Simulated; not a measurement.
Take a 16-atom supercell of ZrC in the rock salt structure (space group Fm-3m, No. 225; a = 4.7087 Å) at its relaxed geometry as the base.

The values are results of PBE, no spin-orbit coupling, not measurements.

Before the change:

| Item | Value |
|---|---|
| Mean distance from the defect site to its nearest host atoms | 235 pm |
| Pressure | 0.0 GPa |

The change: one C atom is replaced by Os, atoms relaxed at fixed cell, starting from a slightly rattled geometry.

Tabulated Pauling electronegativity and covalent radius: C 2.55, 0.76 Å; Os 2.20, 1.44 Å.

Problem. What happens to the largest displacement of a host atom from its site in the perfect cell, mean distance from the defect site to its nearest host atoms and pressure?

Solution. The largest displacement of a host atom from its site in the perfect cell is 0.11 Å; the mean distance from the defect site to its nearest host atoms increases by 11 pm (235 pm → 246 pm); the pressure goes from zero to 19.2 GPa.

The cell is small, so the values are those of an ordered compound at a high defect concentration; dilute-limit values will differ. The final runs are not spin-polarised. The defect cell is not spin-polarised.
